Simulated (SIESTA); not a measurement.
SIESTA run on Ga (Cm, 4 atoms in the cell): self-consistent single point.

Level of theory: GGA PBEsol, numerical atomic orbitals DZP, PseudoDojo PBEsol standard norm-conserving potentials (rewritten from UPF to PSML) run with SIESTA.

The change in words: lattice scaled by 0.98; PAO.BasisSize: TZP → DZP. Reference geometry:
```xyz
4
Lattice="2.2487 -3.8108 0.0000 2.2487 3.8108 0.0000 0.0000 0.0000 4.5073" Properties=species:S:1:pos:R:3 pbc="T T T"
Ga     2.2487     2.6302     4.1923
Ga     2.2487     1.1806     1.8886
Ga     2.2487    -1.1806     2.6188
Ga     2.2487    -2.6302     0.3651
```

Reference input (self-consistent single point, DFT, GGA PBEsol, numerical atomic orbitals TZP, PseudoDojo PBEsol standard norm-conserving potentials (rewritten from UPF to PSML)): XC.functional = GGA; XC.authors = PBEsol; potentials = PseudoDojo PBEsol standard; PAO.BasisSize = TZP; PAO.EnergyShift = 0.01 Ry; MeshCutoff = 400 Ry; kgrid.MonkhorstPack = 3 3 3; OccupationFunction = MP; OccupationMPOrder = 0; ElectronicTemperature = 1160.45 K; MaxSCFIterations = 150; SCF.Mixer.Method = Pulay. This run's input differs from it in these lines:

```diff
@@ -11,5 +11,5 @@
 %block LatticeVectors
-     2.248700000   -3.810850000   -0.000000000
-     2.248700000    3.810850000    0.000000000
-     0.000000000    0.000000000    4.507350000
+     2.203726000   -3.734633000   -0.000000000
+     2.203726000    3.734633000    0.000000000
+     0.000000000    0.000000000    4.417203000
 %endblock LatticeVectors
@@ -17,6 +17,6 @@
 %block AtomicCoordinatesAndAtomicSpecies
-     2.248700000    2.630248670    4.192254684  1
-     2.248700000    1.180601330    1.888579650  1
-     2.248700000   -1.180601330    2.618770350  1
-     2.248700000   -2.630248670    0.365095350  1
+     2.203726000    2.577643697    4.108409590  1
+     2.203726000    1.156989303    1.850808057  1
+     2.203726000   -1.156989303    2.566394943  1
+     2.203726000   -2.577643697    0.357793443  1
 %endblock AtomicCoordinatesAndAtomicSpecies
@@ -25,3 +25,3 @@
 XC.authors                   PBEsol
-PAO.BasisSize                TZP
+PAO.BasisSize                DZP
 PAO.EnergyShift              0.01 Ry
```

Output (repeated stretches shortened):

```
        iscf     Eharris(eV)        E_KS(eV)     FreeEng(eV)     dDmax    Ef(eV) dHmax(eV)
   scf:    1    -8299.442128    -8306.364023    -8306.364031  1.087585 -3.778341  3.330013
   scf:    2    -8306.949773    -8306.666802    -8306.666890  0.201033 -3.919977  2.152943
   scf:    3    -8307.018226    -8306.868425    -8306.869929  0.291236 -4.166242  0.121668
   scf:    4    -8306.870739    -8306.869876    -8306.871178  0.028468 -4.180222  0.062079
   scf:    5    -8306.870272    -8306.870117    -8306.871327  0.010015 -4.167306  0.029314
   scf:    6    -8306.870078    -8306.870105    -8306.871364  0.006021 -4.169152  0.011646
   scf:    7    -8306.870127    -8306.870117    -8306.871371  0.001089 -4.166956  0.001056
   scf:    8    -8306.870114    -8306.870115    -8306.871371  0.000110 -4.166846  0.000247
   scf:    9    -8306.870117    -8306.870116    -8306.871371  0.000004 -4.166846  0.000196
SCF Convergence by DM+H criterion
max |DM_out - DM_in|         :     0.0000035249
max |H_out - H_in|      (eV) :     0.0001956193
SCF cycle converged after 9 iterations

Using DM_out to compute the final energy and forces

siesta: E_KS(eV) =            -8306.8701

siesta: E_KS - E_eggbox =     -8306.8701

siesta: Atomic forces (eV/Ang):
     1   -0.000000   -0.081156   -0.131402
     2   -0.000000   -0.013349    0.192140
     3    0.000000   -0.001843   -0.030255
     4    0.000000    0.095776   -0.031213
   Tot    0.000000   -0.000572   -0.000730
   Max    0.192140
   Res    0.077468    sqrt( Sum f_i^2 / 3N )
   Max    0.192140    constrained

Stress tensor Voigt[x,y,z,yz,xz,xy] (kbar):      -46.36      -68.64      -10.70        2.33        0.00        0.00
(Free)E + p*V (eV/cell)    -8304.9700
   [... lines left out ...]
siesta: FreeEng =     -8306.871371
   [... lines left out ...]
siesta:    -0.028934   -0.000000    0.000000
siesta:     0.000000   -0.042842    0.001456
siesta:     0.000000    0.001456   -0.006678

siesta: Cell volume =         72.708114 Ang**3

siesta: Pressure (static):
siesta:                Solid            Molecule  Units
siesta:           0.00028482          0.00032182  Ry/Bohr**3
siesta:           0.02615142          0.02954770  eV/Ang**3
siesta:          41.89918658         47.34063313  kBar
```

The run converged in 9 iterations. Against the reference run the pressure goes from -0.35 to 4.19 GPa, the largest force goes from 0.233 to 0.193 eV/Å and the spacing between the highest filled and lowest empty level on the mesh goes from 0.127 to 0.276 eV. That spacing is no band gap: α-Ga is a metal, and the 3×3×3 k-mesh is too coarse to catch its band crossings.

The starting cell has typed, rounded lattice constants, without a prior relaxation at this level. Its lattice was rescaled by up to half a per cent. One atom was moved a little off its site on purpose. For this run, on top of that: lattice scaled by 0.98. Values carry the incompleteness of an atom-centred basis.

Cost on one core of a shared machine: roughly 40 s.
